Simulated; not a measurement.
BAs under load (space group R3m), PBE with spin-orbit coupling, rigid bands run with an electronic-structure code. Condition of this run: biaxial stress in (111) of -3.2 GPa (compression positive) (the target of the relaxation). Band gap 1.09 eV, N_c = 3.63e19 cm⁻³ and N_v = 5.77e18 cm⁻³ at 300 K, conductivity masses of 0.311 mₑ (electrons) and 0.326 mₑ (holes). Take k_BT = 0.02585 eV.

What built-in voltage has an abrupt junction with N_A = 1e16 and N_D = 1e18 cm⁻³, all dopants ionised?

V_bi = E_g/e − (k_BT/e) ln(N_c N_v/(N_A N_D)) = 1.09 − 0.02585 × 9.95 = 0.83 V, for the computed gap.

Find the intrinsic carrier density and the intrinsic Fermi level.

n_i = √(N_c N_v) exp(−E_g/2k_BT) = 1.45e19 × exp(−21.08) = 1.0e10 cm⁻³. The level lies (k_BT/2) ln(N_v/N_c) = -24 meV from mid-gap (positive towards the conduction band). Each 0.1 eV added to the gap lowers n_i by a factor of 6.9.

A film of it is 3 nm thick. Estimate the confinement energies in an infinite well.

ħ²π²/(2m t²) = 0.376 eV·nm²/(m/mₑ × t²) gives 134 meV for electrons and 128 meV for holes, so the gap would widen to about 1.35 eV. Finite barriers and nonparabolic bands lower this, and with several valleys or bands the heaviest mass along the normal sets the lowest level, not this average.

Rigid bands with the computed gap; masses take one relaxation time for all states. Geometry: cell and atoms relaxed with PBEsol.
